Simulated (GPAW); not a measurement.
GPAW is run on I (P1, 4 atoms in the cell), and the run fails. The aim is a self-consistent single point with DFT PBE, real-space grid, GPAW PAW datasets PBE (gpaw-data 1.0.1).

The input file:

```python
from ase import Atoms
from gpaw import GPAW

atoms = Atoms(['I', 'I', 'I', 'I'],
              cell=[[2.395000, -3.635000, 0.000000],
                    [2.395000, 3.635000, 0.000000],
                    [0.000000, 0.000000, 9.790000]],
              scaled_positions=[[0.847026, 0.849176, 0.881340],
                                [0.655178, 0.652875, 0.384881],
                                [0.352942, 0.353024, 0.615544],
                                [0.144854, 0.144925, 0.118234]],
              pbc=True)

calc = GPAW(mode='fd',
            h=0.18,
            xc='PBE',
            kpts={'size': (3, 3, 2), 'gamma': True},
            occupations={'name': 'fermi_dirac', 'width': 0.01},
            nbands=-4,
            convergence={'bands': -2},
            symmetry={'symmorphic': False, 'tolerance': 0.0005},
            maxiter=100,
            txt='-')

atoms.calc = calc

energy = atoms.get_potential_energy()
print('Energy (eV):', round(energy, 6))
forces = atoms.get_forces()
print('Forces (eV/Ang):')
print(forces.round(5))
```

The program printed (abridged):

```
Input parameters:
  convergence: {bands: -2}
  h: 0.18
  kpts: {gamma: True,
         size: (3, 3, 2)}
  maxiter: 100
  mode: fd
  nbands: -4
  occupations: {name: fermi_dirac,
                width: 0.01}
  symmetry: {symmorphic: False,
             tolerance: 0.0005}
  xc: PBE

species:
  I:
    name: Iodine
    Z: 53.0
    valence: 7
    core: 46
    charge: 0.0
    file: I.PBE.gz

    # Using partial waves for I as LCAO basis

Reference energy: -774163.182665  # eV

Spin-paired calculation

Convergence criteria:
 Maximum [total energy] change in last 3 cyles: 0.0005 eV / valence electron
 Maximum integral of absolute [dens]ity change: 0.0001 electrons / valence electron
 Maximum integral of absolute [eigenst]ate change: 4e-08 eV^2 / valence electron
 Maximum number of scf [iter]ations: 100

Symmetries present (total): 1
Symmetries with fractional translations: 0
18 k-points: 3 x 3 x 2 Monkhorst-Pack grid + [0.000000,0.000000,1/4]
10 k-points in the irreducible part of the Brillouin zone
       k-points in crystal coordinates                weights
   0:     0.00000000    0.00000000    0.00000000          1/18
   1:     0.00000000    0.00000000    0.50000000          1/18
   2:     0.00000000    0.33333333    0.00000000          2/18
   [... 7 lines left out ...]

Wave functions: Uniform real-space grid
  Kinetic energy operator: 8*3+1=25 point O(h^6) finite-difference Laplacian

Traceback (most recent call last):
   [... frames left out ...]
ValueError: Unknown occupation number object name: fermi_dirac
```

Read the log: what does the program object to, and what is the fix?

The fault is a value that the program does not know: the key `name` is valid, but `fermi_dirac` is not one of GPAW's names for an occupation scheme. To fix it, write `fermi-dirac`, with a hyphen. The program stopped before any SCF iteration.

An input that runs soundly uses another scheme, Methfessel-Paxton of order 0 (Gaussian smearing), and differs in these lines (not the only fix; some lines may just follow from the change or write a value another way):
```diff
-            occupations={'name': 'fermi_dirac', 'width': 0.01},
+            occupations={'name': 'methfessel-paxton', 'width': 0.01, 'order': 0},
```

With that input, the run converged in 24 iterations: free energy E − TS (from the program's reference atoms) -5.7441 eV; top of the valence band (on the code's own zero) 2.42 eV; gap on the k-point mesh 1.28 eV; largest force (vector length) 1.030 eV/Å (DFT PBE, real-space grid, GPAW PAW datasets PBE (gpaw-data 1.0.1)).

On the sound input: the starting cell has typed, rounded lattice constants, without a prior relaxation at this level. Its atoms were displaced at random from the sites of space group no. 64. Spin-orbit coupling is off. Forces in this geometry exceed 1 eV/Å.
